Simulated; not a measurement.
**A computed series for BN: response to strain**

Take BN in the wurtzite structure (space group P6_3mc, No. 186) as the base.

```xyz
4
Lattice="2.5410 0.0000 0.0000 -1.2705 2.2006 0.0000 0.0000 0.0000 4.2033" Properties=species:S:1:pos:R:3 pbc="T T T"
B      0.0000     1.4670     0.0011
B      1.2705     0.7335     2.1028
N      0.0000     1.4670     1.5751
N      1.2705     0.7335     3.6768
```

Cartesian axes are those of the cell as printed.

Strains are applied to the cell and any free atomic positions relax.

All numbers come from PBEsol, spin-orbit coupling left out.

Candidates:
(a) uniaxial strain ε_xx = +2.40 %
(b) uniaxial strain ε_xx = +0.60 %
(c) uniaxial strain ε_xx = +1.20 %
(d) uniaxial strain ε_xx = +1.80 %

Notes on the quantities. energy relative to the base: free energy F.

Order them by energy relative to the base, highest first.

(a) uniaxial strain ε_xx = +2.40 % (+9.5 meV/atom), (d) uniaxial strain ε_xx = +1.80 % (+5.4 meV/atom), (c) uniaxial strain ε_xx = +1.20 % (+2.5 meV/atom), (b) uniaxial strain ε_xx = +0.60 % (+0.6 meV/atom)

Whether these cells are dynamically stable was not tested.
